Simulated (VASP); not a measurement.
## HgS: transverse stress against strain

HgS (zinc blende, F-43m, 25.515 Å³/atom and stress up to 0.01 GPa in the relaxed cell, cube axes along x, y and z) under an equal strain ε along x and y, with z held. PBEsol in VASP (plane waves, PAW), 480 eV, 10×10×10 Γ-centred mesh, Methfessel-Paxton smearing 0.10 eV; ions are relaxed, or left where forces stay under 0.02 eV/Å, within the symmetry of each cell. Stress is positive for a compressed cell.

Here s stands for strain and y for stress zz.

```
strain (%)  stress zz (GPa)
----------  ---------------
-3.00                     ?
-1.50                  1.81
-1.00                  1.17
-0.50                  0.56
0.00                  -0.01
0.50                  -0.54
1.00                  -1.04
1.50                  -1.51
```

Fit y of the 7 rows that show it with a straight line. Means: s 0, y 0.063. About the means, the sum of products is -7.7400 and the sum of squares of s is 7.0000; the slope is their ratio. Least squares gives y = 0.063 - 1.1057·s. Residuals (row less fit): 0.088, 0.001, -0.056, -0.073, -0.050, 0.003, 0.086; standard error 0.072 (degrees of freedom: 5). The slope gives the elastic constant 2C12 = 111 ± 3 GPa (± standard error of the fit, which holds the terms cut off).

Q: Predict the withheld y at s = -3.00 from the fit, and compare with the calculation.

A: y = 0.063 - 1.1057 × (-3.0) = 3.380 GPa. The calculation gives 3.98 GPa, 0.600 GPa above the prediction (10.9 % of the range of y in the table). The row lies outside the fitted rows, so this is an extrapolation. From the scatter of the fitted rows alone, a prediction at this place has a standard error of 0.113 GPa, so the miss is 5.3 times that.

A polynomial of degree 2 through the 12 other runs of the series gives 3.95 there, so most of the miss is curvature that the fit leaves out. This level leaves no gap over 0.05 eV at strain -3.00, -1.50, -1.00, -0.50, 0.00, 0.50, 1.00, 1.50 %. Spin-orbit coupling is left out, which can shift these values for the heavy elements here. HgS is here metacinnabar; cinnabar is the stable form. Rows are the converged runs of the series near zero and its far end, less any whose ions stayed unrelaxed beside relaxed ones; series whose fitted rows scatter by over a few per cent of the range, as at a crossing or softening among them, aren't shown in this form. Most that stay on the fit to the last digits aren't either.
